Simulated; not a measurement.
Base system: ZnS (space group R3m, No. 160).

```
ZnS
1.0
    1.89188     1.09228     9.29991
   -1.89188     1.09228     9.29991
    0.00000    -2.18456     9.29991
Zn S
3 3
Direct
  0.00001   0.00001   0.00001
  0.77770   0.77770   0.77770
  0.55543   0.55543   0.55543
  0.91674   0.91674   0.91674
  0.47217   0.47217   0.47217
  0.69460   0.69460   0.69460
```

Cartesian axes are those of the cell as printed.

Now apply this change: the cell is stretched by 2.92 % along z with no lateral relaxation, atoms relaxed at fixed cell.

Levels (PAW): PBEsol (420 eV, without spin-orbit coupling); r2SCAN (500 eV, no SOC); HSE06 (420 eV, no SOC).

One geometry, relaxed with PBEsol, under each level:

| level | band gap | lowest conduction level above the VBM at special points | pressure |
|---|---|---|---|
| PBEsol | 1.92 eV | Γ 1.92 eV; F 3.06 eV; L 3.07 eV; T 3.15 eV | -2.16 GPa |
| r2SCAN | 2.61 eV | Γ 2.61 eV; F 3.62 eV; L 3.61 eV; T 3.80 eV | -0.82 GPa |
| HSE06 | ? | ? | – |

Question: Give the withheld HSE06 results.

Answer: 
- HSE06, band gap: 3.27 eV
- HSE06, lowest conduction level above the VBM at special points: Γ 3.27 eV; F 4.34 eV; L 4.32 eV

Single points use the geometry relaxed with PBEsol. Their cutoffs differ, which shifts pressures a little. The cells carry an imposed strain or load. Stability against distortions was not tested. This is not the structure that ZnS has at room temperature and ambient pressure.
